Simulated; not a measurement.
# A computed series for ZnS: element substitutions

Base system: ZnS in the wurtzite structure (space group P6_3mc, No. 186; a = 3.7822 Å, c = 6.2077 Å).

Each row replaces one element on all its sites; cell and atoms are relaxed.

Calculations: PBEsol/PAW, no spin-orbit coupling.

Candidates:
(a) Zn → Ag
(b) Zn → Ga
(c) Zn → Zr

For the base:

| Item | Value |
|---|---|
| Lattice parameter a | 3.782 Å |

Q: Order them by lattice parameter a, highest first.

A: (a) Zn → Ag (3.833 Å), (b) Zn → Ga (3.619 Å), (c) Zn → Zr (3.475 Å)

Swap products start from the parent's structure and symmetry; they can be hypothetical, and stability was not tested.
